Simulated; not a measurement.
Reference: CsI (Fm-3m), PBEsol, rigid bands (plane waves, PAW, scalar-relativistic); axes and stresses refer to this cell.

```yaml
crystal:
  lattice:
    - [0.00000, 3.81879, 3.81879]
    - [3.81879, 0.00000, 3.81879]
    - [3.81879, 3.81879, 0.00000]
  atoms:
    - { symbol: Cs, position: [0.00000, 0.00000, 0.00000] }
    - { symbol: I, position: [0.50000, 0.50000, 0.50000] }
```

The band gap comes out as 3.91 eV and the Seebeck coefficient, p-type 1e19 cm⁻³ comes out as 559 μV/K. The electron conductivity mass is 0.35 mₑ.

Problem. Change: spin-orbit coupling switched on. What happens to band gap, Seebeck coefficient, p-type 1e19 cm⁻³, electron conductivity mass?

Solution. band gap shrinks to 3.59 eV; Seebeck coefficient, p-type 1e19 cm⁻³ shrinks to 478 μV/K; electron conductivity mass moves little, to 0.35 mₑ.

Masses are for dilute carriers at 300 K, harmonic means over directions unless an axis is named. Seebeck coefficients are for the stated density at 300 K, with one relaxation time for all states and whether or not that doping can be reached. Spin-orbit coupling is left out unless a row names it; without it the gap and masses of crystals with these elements can be far off. 

CsI (Fm-3m) is not the form stable at room temperature and pressure; it is a metastable, high-pressure, high- or low-temperature or hypothetical form.
